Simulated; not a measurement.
# GaN (model structure, from the HgO type, P6₄22, No. 181): band gap by level of theory

No measured value is used here.

```
level (code)              value (eV)
-------------------  ---------------
LDA                     [?]
PBE+SOC                1.38
PBEsol+SOC             1.37
r²SCAN+SOC  1.80 (indirect)
HSE06       2.55 (indirect)
```

Problem. What belongs in the gaps?

Solution. 
- LDA, value (eV): 1.44

Computed values are for a static lattice. Levels without +SOC have no spin–orbit coupling; where heavier elements are present it shifts gaps, mostly down, and can invert bands.  LDA, PBE+SOC, PBEsol+SOC, r²SCAN+SOC, HSE06: the gap is read on the k mesh or supercell of the run alone and can be too large. Values are at the PBE-D3(BJ) cell. Cutoffs and k meshes differ between the levels. The program's density-functional and Hartree–Fock values are scalar-relativistic unless marked +SOC, with PAW data made under PBE.

A model structure was made by putting elements into a prototype or built by hand; it is no filed structure, need not be a known phase, and can be a saddle point held by its symmetry.
